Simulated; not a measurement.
## rock-salt TiC (1 1 0) on tetragonal HfO2 (1 0 0), half a monolayer of La at both interfaces (film strained to the substrate, started from cuts of the bulks and a machine-learned relaxation; slabs Hf16O32 and C18Ti18La6, which can lie off the formulas)

A periodic stack without vacuum, rock-salt TiC (1 1 0) on tetragonal HfO2 (1 0 0), half a monolayer of La at both interfaces (film strained to the substrate, started from cuts of the bulks and a machine-learned relaxation; slabs Hf16O32 and C18Ti18La6, which can lie off the formulas): substrate slab Hf16O32, film C18Ti18La6, surface cells [[0, -1], [2, 0]] and [[1, -1], [1, 2]], film strained by -3.9 and -0.8 %, outermost planes HfO/HfO and CTi/CTi as cut, which need not be the usual terminations and can put a slab off its formula.

The start was prepared with a machine-learned potential, and the result is one local minimum, with the in-plane cell held and forces under 0.04 eV/Å; the film can end far from its bulk form. The HfO2 slab has left the tetragonal form it was cut from: its Hf planes, evenly spaced along this direction in the tetragonal crystal, have drawn together in pairs.

Level of theory: PBE (plane waves to 420 eV, PAW). No spin–orbit coupling; the runs are not spin-polarised; PBE gaps are too small against experiment. Its k-point mesh 5×4×1, Fermi–Dirac width 0.05 eV.

- interface area = 37.9 Å²
- period = 30.17 Å
- heights between the nearest atoms of the two slabs at the two interfaces = 2.39 and 2.39 Å
- Hf–La contacts across the interfaces within 1.22 times the sum of covalent radii = 22, mean 4.08 Å
- La–O contacts across the interfaces within 1.22 times the sum of covalent radii = 8, mean 2.76 Å

```yaml
crystal:
  lattice:
    - [5.26390, -0.00025, -0.04844]
    - [-0.00113, 7.20699, -0.15860]
    - [-0.73404, 0.21333, 30.18106]
  atoms:
    - { symbol: Hf, position: [0.90485, 0.20210, 0.03739] }
    - { symbol: Hf, position: [0.89800, 0.69368, 0.03741] }
    - { symbol: Hf, position: [0.39835, 0.95189, 0.07735] }
    - { symbol: Hf, position: [0.39832, 0.45300, 0.07875] }
    - { symbol: O, position: [0.11526, 0.94490, 0.02552] }
    - { symbol: O, position: [0.12180, 0.44977, 0.02553] }
    - { symbol: O, position: [0.64220, 0.95849, 0.02650] }
    - { symbol: O, position: [0.64209, 0.45089, 0.02733] }
    - { symbol: O, position: [0.19552, 0.20217, 0.08445] }
    - { symbol: O, position: [0.18971, 0.70219, 0.08488] }
    - { symbol: O, position: [0.67522, 0.20641, 0.09146] }
    - { symbol: O, position: [0.66845, 0.70714, 0.09111] }
    - { symbol: Hf, position: [0.76249, 0.20924, 0.16084] }
    - { symbol: Hf, position: [0.76297, 0.71053, 0.16087] }
    - { symbol: Hf, position: [0.25102, 0.96266, 0.20328] }
    - { symbol: Hf, position: [0.24933, 0.46235, 0.20347] }
    - { symbol: O, position: [0.95713, 0.95927, 0.15408] }
    - { symbol: O, position: [0.95619, 0.45957, 0.15401] }
    - { symbol: O, position: [0.47494, 0.95896, 0.14886] }
    - { symbol: O, position: [0.47429, 0.45895, 0.14913] }
    - { symbol: O, position: [0.05580, 0.21287, 0.21019] }
    - { symbol: O, position: [0.05584, 0.71307, 0.21031] }
    - { symbol: O, position: [0.53669, 0.21323, 0.21480] }
    - { symbol: O, position: [0.53740, 0.71345, 0.21475] }
    - { symbol: Hf, position: [0.63068, 0.21788, 0.28467] }
    - { symbol: Hf, position: [0.63265, 0.71817, 0.28445] }
    - { symbol: Hf, position: [0.11939, 0.97133, 0.32707] }
    - { symbol: Hf, position: [0.11886, 0.46995, 0.32709] }
    - { symbol: O, position: [0.82611, 0.96761, 0.27772] }
    - { symbol: O, position: [0.82602, 0.46745, 0.27765] }
    - { symbol: O, position: [0.34530, 0.96735, 0.27315] }
    - { symbol: O, position: [0.34437, 0.46685, 0.27321] }
    - { symbol: O, position: [0.92483, 0.22121, 0.33379] }
    - { symbol: O, position: [0.92583, 0.72098, 0.33391] }
    - { symbol: O, position: [0.40687, 0.22166, 0.33916] }
    - { symbol: O, position: [0.40786, 0.72140, 0.33883] }
    - { symbol: Hf, position: [0.48352, 0.22848, 0.41071] }
    - { symbol: Hf, position: [0.48289, 0.72666, 0.40919] }
    - { symbol: Hf, position: [0.97596, 0.97595, 0.45037] }
    - { symbol: Hf, position: [0.98319, 0.48526, 0.45077] }
    - { symbol: O, position: [0.68426, 0.97783, 0.40350] }
    - { symbol: O, position: [0.69152, 0.47725, 0.40304] }
    - { symbol: O, position: [0.20527, 0.97443, 0.39646] }
    - { symbol: O, position: [0.21217, 0.47434, 0.39694] }
    - { symbol: O, position: [0.76841, 0.23509, 0.46259] }
    - { symbol: O, position: [0.75815, 0.72977, 0.46228] }
    - { symbol: O, position: [0.24185, 0.22491, 0.46176] }
    - { symbol: O, position: [0.23777, 0.73096, 0.46064] }
    - { symbol: C, position: [0.97192, 0.25964, 0.61345] }
    - { symbol: C, position: [0.63959, 0.59447, 0.61043] }
    - { symbol: C, position: [0.30506, 0.92154, 0.61105] }
    - { symbol: C, position: [0.48248, 0.26216, 0.66595] }
    - { symbol: C, position: [0.14757, 0.59803, 0.66602] }
    - { symbol: C, position: [0.81903, 0.92607, 0.66622] }
    - { symbol: C, position: [0.32702, 0.93191, 0.71778] }
    - { symbol: C, position: [0.99265, 0.26546, 0.71770] }
    - { symbol: C, position: [0.65894, 0.59916, 0.71769] }
    - { symbol: C, position: [0.83628, 0.93560, 0.77005] }
    - { symbol: C, position: [0.50223, 0.26916, 0.76996] }
    - { symbol: C, position: [0.17035, 0.60179, 0.76999] }
    - { symbol: C, position: [0.68200, 0.60269, 0.82157] }
    - { symbol: C, position: [0.34626, 0.93896, 0.82181] }
    - { symbol: C, position: [0.01047, 0.27486, 0.82161] }
    - { symbol: C, position: [0.18950, 0.60548, 0.87684] }
    - { symbol: C, position: [0.85598, 0.94238, 0.87424] }
    - { symbol: C, position: [0.52433, 0.27901, 0.87717] }
    - { symbol: Ti, position: [0.15153, 0.09543, 0.66685] }
    - { symbol: Ti, position: [0.81468, 0.42890, 0.66658] }
    - { symbol: Ti, position: [0.48294, 0.76185, 0.66664] }
    - { symbol: Ti, position: [0.30328, 0.42947, 0.62082] }
    - { symbol: Ti, position: [0.97476, 0.75971, 0.61911] }
    - { symbol: Ti, position: [0.64487, 0.08806, 0.62118] }
    - { symbol: Ti, position: [0.50251, 0.76856, 0.76837] }
    - { symbol: Ti, position: [0.16927, 0.10228, 0.76829] }
    - { symbol: Ti, position: [0.83601, 0.43542, 0.76827] }
    - { symbol: Ti, position: [0.65980, 0.09881, 0.71944] }
    - { symbol: Ti, position: [0.32676, 0.43254, 0.71931] }
    - { symbol: Ti, position: [0.99321, 0.76535, 0.71945] }
    - { symbol: Ti, position: [0.85571, 0.44192, 0.86863] }
    - { symbol: Ti, position: [0.52549, 0.77068, 0.86665] }
    - { symbol: Ti, position: [0.18420, 0.11279, 0.86672] }
    - { symbol: Ti, position: [0.01451, 0.77203, 0.82100] }
    - { symbol: Ti, position: [0.67767, 0.10561, 0.82100] }
    - { symbol: Ti, position: [0.34628, 0.43873, 0.82106] }
    - { symbol: La, position: [0.71819, 0.36507, 0.54787] }
    - { symbol: La, position: [0.46950, 0.75714, 0.54195] }
    - { symbol: La, position: [0.20016, 0.13976, 0.54883] }
    - { symbol: La, position: [0.37274, 0.44767, 0.94618] }
    - { symbol: La, position: [0.10919, 0.83376, 0.93878] }
    - { symbol: La, position: [0.62691, 0.05807, 0.93953] }
```
